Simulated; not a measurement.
**Cu3N: response to strain**

Start from Cu3N (space group Pm-3m, No. 221).

```
Cu3N
1.0
    3.72085     0.00000     0.00000
    0.00000     3.72085     0.00000
    0.00000     0.00000     3.72085
Cu N
3 1
Direct
  0.50000   0.00000   0.00000
  0.00000   0.50000   0.00000
  0.00000   0.00000   0.50000
  0.00000   0.00000   0.00000
```

Cartesian axes are those of the cell as printed.

Strains are applied to the cell and any free atomic positions relax.

Level of theory: LDA, PAW, cutoff 420 eV, without spin-orbit coupling.

Candidates:
(a) uniaxial strain ε_zz = −2.40 %
(b) uniaxial strain ε_zz = −1.80 %
(c) uniaxial strain ε_zz = −1.20 %
(d) uniaxial strain ε_zz = −3.00 %
(e) uniaxial strain ε_zz = −0.60 %

Notes on the quantities. energy relative to the base: free energy F.

**Question.** Order them by energy relative to the base, lowest first.

**Answer.** (e) uniaxial strain ε_zz = −0.60 % (+0.5 meV/atom), (c) uniaxial strain ε_zz = −1.20 % (+1.9 meV/atom), (b) uniaxial strain ε_zz = −1.80 % (+4.4 meV/atom), (a) uniaxial strain ε_zz = −2.40 % (+7.9 meV/atom), (d) uniaxial strain ε_zz = −3.00 % (+13 meV/atom)

Whether these cells are dynamically stable was not tested. The final runs are not spin-polarised.
